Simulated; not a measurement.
CsCl-type RuAl was calculated with r²SCAN (plane waves, PAW).

Numerical settings: plane-wave cutoff 600 eV, 22×22×22 k mesh, Fermi–Dirac smearing of 0.06 eV width, no spin polarisation, scalar-relativistic PAW data made under PBE.

Computed at the level's own relaxed cell.

Elastic tensor (GPa, Voigt notation, ions relaxed):

```
  346.7   158.0   158.0     0.0     0.0     0.0
  158.0   346.7   158.0     0.0     0.0     0.0
  158.0   158.0   346.7     0.0     0.0     0.0
    0.0     0.0     0.0   137.0     0.0     0.0
    0.0     0.0     0.0     0.0   137.0     0.0
    0.0     0.0     0.0     0.0     0.0   137.0
```

**Question.** Work out the Voigt, Reuss and Hill averages of the bulk and shear moduli, Young's modulus and Poisson's ratio from the printed constants.

**Answer.** K_V = [C11 + C22 + C33 + 2(C12 + C13 + C23)]/9 = [1040.1 + 2 × 474.0]/9 = 220.9 GPa. G_V = [1040.1 − 474.0 + 3 × 411.0]/15 = 119.9 GPa. From the compliances S = C⁻¹, K_R = 220.9 and G_R = 116.0 GPa. Hill means: K = 220.9, G = 118.0 GPa. E = 9KG/(3K + G) = 300 GPa, ν = (3K − 2G)/(6K + 2G) = 0.27, K/G = 1.87.

The program is a code for electronic structure.
